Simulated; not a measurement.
Defect migration in spinel MgAl2O4: interstitial O, charge state -2. The step: a concerted move, in which O travels most (the two defect sites lie 2.61 Å apart); the atom moves 0.88 Å along (-0.05, 0.07, -0.05) of the unit cell; the moving atom starts with neighbours Al at 1.77, Al at 1.88; Mg at 1.96, Mg at 2.02; O at 2.23, O at 2.27 Å and ends with Al at 1.77, Al at 1.88; Mg at 1.96, Mg at 2.02; O at 2.23, O at 2.27 Å. DFT values are from the program (plane-wave PAW, 420 eV unless said) in a cell of 56 host sites, spin-restricted, static, with no finite-size correction. The charge state is imposed; whether it is stable for some Fermi level was not computed. Sites that were not tried may lie lower. For the PBE band: the program found a first-order saddle point.

```json
[
 {"Level": "CHGNet universal potential (has no charge state), its own band", "Forward barrier (eV)": "0.12", "Cost of the band or of the saddle's single point": "-"},
 {"Level": "PBE, the Γ point alone, band relaxed", "Forward barrier (eV)": "0.21", "Cost of the band or of the saddle's single point": "very roughly 9 core-minutes"},
 {"Level": "PBE, a 2×2×2 k-point mesh shifted by half a step, same geometries", "Forward barrier (eV)": "0.21", "Cost of the band or of the saddle's single point": "roughly 40 core-seconds"},
 {"Level": "r2SCAN at 500 eV, the Γ point alone, same geometries", "Forward barrier (eV)": "0.23", "Cost of the band or of the saddle's single point": "very roughly 30 core-seconds"}
]
```

The program is a quantum-chemistry and plane-wave code.
